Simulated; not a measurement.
# How the band gap of CsCl-type AgF (model structure) moves with the method

No measured value is used here.

| level (code) | value (eV) | cell (Å³/atom) |
|---|---|---|
| LDA | 0.00 | 12.22 |
| PBE | 0.00 | 13.98 |
| PBEsol | 0.00 | 12.93 |
| r²SCAN | 0.04 (less than the smearing width of 0.05 eV) | 13.18 |
| HSE06 | 1.39 | 13.71 |
| PBE0 | 2.05 | 13.18 |

Computed values are for a static lattice. Levels without +SOC have no spin–orbit coupling; where heavier elements are present it shifts gaps, mostly down, and can invert bands. A gap of zero means that the bands touch or overlap; how far they overlap is not shown.  LDA, PBE, PBEsol, r²SCAN, HSE06, PBE0: the gap is read on the k mesh or supercell of the run alone and can be too large. HSE06, PBE0: exact exchange on metals is sensitive to the k mesh and can open a false gap. Values are at the level's own relaxed cell; PBE0 at the r²SCAN cell. K meshes differ between the levels. The program's density-functional and Hartree–Fock values are scalar-relativistic unless marked +SOC, with PAW data made under PBE.

A model structure was made by putting elements into a prototype or built by hand; it is no filed structure, need not be a known phase, and can be a saddle point held by its symmetry.

The program is a first-principles code.
